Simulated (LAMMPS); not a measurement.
Impacts of C atoms on a fresh (001) slab of C (diamond structure) at 300 K, 65° from the normal (azimuth 22°), up to 40 at each energy; slab depth and time followed grow with the energy.

Method: classical MD, pair style tersoff/zbl, file SiC.tersoff.zbl; code LAMMPS.

```
energy (eV)  mean depth of stopped ions  reflected          sputter yield  vacant sites below 4 Å
-----------  --------------------------  ---------  ---------------------  ----------------------
50                         -0.6 ± 0.2 Å   25 of 40  0.17 ± 0.06 atoms/ion                       0
100                         0.0 ± 0.2 Å   29 of 38  0.26 ± 0.07 atoms/ion                       0
200                         0.2 ± 0.3 Å   17 of 28    1.1 ± 0.2 atoms/ion                       0
300                         1.8 ± 0.5 Å    5 of 23    2.0 ± 0.3 atoms/ion                       0
500                         6.4 ± 0.7 Å    3 of 15    2.5 ± 0.4 atoms/ion               0.7 ± 0.2
750                            12 ± 3 Å    2 of 12    1.2 ± 0.4 atoms/ion               2.2 ± 0.3
1000                           29 ± 5 Å     1 of 8    0.9 ± 0.4 atoms/ion               3.9 ± 0.7
```

Caution: no electronic stopping, which lengthens ranges.

Caution: depths under zero lie above the old surface, the extra atoms can include the ion, and sites are counted after a short relaxation.

Caution: the (001) face starts bulk-cut, without dimer rows.

Uncertainties are statistical and leave out the potential's own error.
